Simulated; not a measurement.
## Amorphous Zr$_{40}$O$_{78}$

The cell was made by melting and quenching with the CHGNet potential and then relaxed with DFT. O atoms were pushed apart under 1.9 Å during the dynamics, to hinder bonds among them. The hot cell started wider than the set density and was brought back towards it in steps. It is the lowest in DFT energy of 4 quenches. It is a model cell: composition and starting density were chosen by hand, and all elements were melted together. No dispersion term was used.

Methods: PBE, scalar-relativistic without spin-orbit coupling; r2SCAN, scalar-relativistic without spin-orbit coupling; HSE06, scalar-relativistic without spin-orbit coupling. Geometry, pressure, stress and energy are those of the PBE run. Its sampling: a 2×2×2 Γ-centred mesh; Fermi-Dirac width 0.02 eV; no spin polarisation. Other functionals are single points at the zone centre (r2SCAN at 500 eV; exact exchange cut at the cell's faces), free to take moments where seeds were set. The usual formal charges leave 4 electrons over, so the level spacing at the Fermi energy parts defect or band states and needn't be the band gap. At PBE the levels at the filled edge of the gap are localised (band-tail or defect states), and the nearest spread-out levels lie 3.6 eV apart at the zone centre.

```json
{
  "number_of_atoms_in_the_cell": "118",
  "Density (volume relaxed, without dispersion)": "5.74 g/cm³",
  "volume_per_atom": "12.01 Å³",
  "Pressure on a 2×2×2 Γ-centred mesh": "0.4 kbar",
  "Largest force and stress component on that mesh (the relaxation ran on the zone centre alone)": "0.09 eV/Å and 1.1 GPa",
  "Energy relative to monoclinic ZrO2 + Zr3O (R-3c) (lowest mix at this level among the phases computed, not always the ambient ones)": "0.152 eV/atom",
  "Level spacing at the Fermi energy on a 2×2×2 Γ-centred mesh (PBE)": "0.40 eV",
  "Level spacing at the Fermi energy at the zone centre (PBE)": "0.44 eV",
  "Level spacing at the Fermi energy at the zone centre (r2SCAN)": "0.43 eV",
  "Level spacing at the Fermi energy at the zone centre (HSE06)": "0.88 eV"
}
```

Cut-offs for bonds: Zr-Zr 3.41 Å, Zr-O 2.78 Å, O-O 1.58 Å. Two cations that share two anions don't count as bonded, nor two that share one unless they lie closer than Zr-Zr 3.32 Å.

```yaml
Mean coordination of Zr by anions: 6.92 (10 with 6, 23 with 7, 7 with 8); 2 close contacts or bonds to cations besides
Mean coordination of O: 3.55 (36 with 3, 41 with 4, 1 with 5)
Mean Zr-O bond: 2.202 Å (spread 0.142 Å, 277 counted)
Mean Zr-Zr close contact: 3.022 Å (spread 0.000 Å, 1 counted)
```

Its density started from a set value of 5.60 g/cm³. The quench (nominally 240 K/ps over its main leg) was far faster than any real one, so the model tends to hold more defects than a real film. One small periodic cell is one sample of the glass; other quenches scatter about these values. The volume was free in the relaxation, at fixed shape. Stress components on the final sampling reach 1.1 GPa.
